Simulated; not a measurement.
Abridged output:

```
Relaxation: its limit of steps is 50 (relax.max_steps)
Pseudopotential: Ta, paw, valence charge 13
Crystal: 1 atoms, lattice volume = 17.962 Å³
Basis set: ecut = 420 eV, 369 PW (Γ), exchange–correlation on 64×64×40 points (8 copies of the dense FFT grid, shifted against one another)
Bands: 11, of which v1, the nominal top of the filled ones, is band 7 counted from 1 (6 counted from 0)
Symmetry: 12 space group operations
k-points: 2045 of 21952
Functional: x = pbe(κ = 0.804, μ = 0.2195149727645171), c = pbe(β = 0.06672455060314922)
SCF iter   1: F=—  HF=-9932.266660 eV  |F-HF|=—  |Δ(HF+E_count)|=         —  Δρ=2.17e-3  dr2=2.39e-4  ethr=1.77e-3  ⟨swp⟩=5.1  Hψ=125609  notcnv=0
SCF iter   2: F=—  HF=-9932.266506 eV  |F-HF|=—  |Δ(HF+E_count)|=   1.54e-4  Δρ=1.02e-3  dr2=5.22e-5  ethr=1.84e-6  ⟨swp⟩=2.3  Hψ=50007  notcnv=0
SCF 1 converged in 6 iterations: F = -9932.266573 eV  dr2 = 2.52e-11
relax step   1: F+E_penalty+E_count = -9932.26657332 eV  Δ(F+E_penalty+E_count) = +0.000e0 eV  max|allowed force component| = 0.000e0 eV/Å  Δτ_max = 0.0000 Å  P = +3.834 GPa  Ω = 17.962 Å³  fix = [a, b, gamma]  reactions: a +4.801, b +4.801 GPa  (6 SCF iters, dr2 threshold 1.00e-7 eV, accepted)
[... steps on the carried basis left out ...]
relax step   4: F+E_penalty+E_count = -9932.26720822 eV  Δ(F+E_penalty+E_count) = -1.759e-6 eV  max|allowed force component| = 0.000e0 eV/Å  Δτ_max = 0.0000 Å  P = +2.545 GPa  Ω = 18.076 Å³  energy of the carried Pulay correction = -4.105e-5 eV  fix = [a, b, gamma]  reactions: a +3.818, b +3.818 GPa  (2 SCF iters, dr2 threshold 7.53e-9 eV, accepted)
Crystal: 1 atoms, lattice volume = 18.076 Å³
SCF iter   1: F=—  HF=-9932.267245 eV  |F-HF|=—  |Δ(HF+E_count)|=         —  Δρ=1.56e-4  dr2=1.00e-7  ethr=5.64e-8  ⟨swp⟩=3.1  Hψ=187646  notcnv=0
SCF iter   2: F=—  HF=-9932.267250 eV  |F-HF|=—  |Δ(HF+E_count)|=   5.17e-6  Δρ=7.80e-5  dr2=2.44e-8  ethr=7.72e-10  ⟨swp⟩=1.3  Hψ=24092  notcnv=0
SCF 5 converged in 5 iterations: F = -9932.267252 eV  dr2 = 2.58e-14
SCF converged after 5 iterations
Free energy (F): -9932.267252 eV
Internal energy: -9932.223322 eV  (E = F + TS)
E sigma→0 (E₀):  -9932.245287 eV
Entropy (-TS):   -0.043930 eV (-43.930 meV/atom)
Fermi energy:    18.577085 eV
--- Forces (eV/Å), atoms counted from 1 ---
  atom   1  Ta    -0.00000000     0.00000000     0.00000000
--- Stress (GPa, compression-positive) ---
        3.818873       0.000000       0.000000
        0.000000       3.818873      -0.000000
        0.000000      -0.000000       0.005374
  P = ⅓ Tr σ = 2.5477 GPa (25.477 kbar)
--- Relaxed structure (4 steps of the walk, 3 accepted, 1 SCFs on fresh bases) ---
  cell:  # Å, volume = 18.0762 Å³
    - [4.637134501305148, 2.88675726048391e-11, 1.602568057240429e-10]
    - [2.318567250627574, 4.0158762789099764, 8.012794145710483e-11]
    - [2.3185672506273614, -1.3386254262840802, 0.9706833590416138]
  atoms:
    - { symbol: Ta, position: [0.0, 0.0, 0.0] }
```

### Question
What was computed, and what are the main results?

### Answer
Ta, 1 atom in the cell, with PBE/PAW, scalar-relativistic without spin-orbit coupling. The last SCF converged to F = -9932.267252 eV, or -9932.2673 eV per atom, at a pressure of 2.55 GPa. The total energy compares only with runs of the same code, potentials and settings.

The cells carry an imposed strain or load. No phonon test of stability was made. The final runs are not spin-polarised. The cell was made from Ta in the bcc (W type) structure (space group Im-3m, No. 229) by this change: biaxial strain −1.25 %, plane normal [111], relaxed out of plane.

Keys are those of the program.
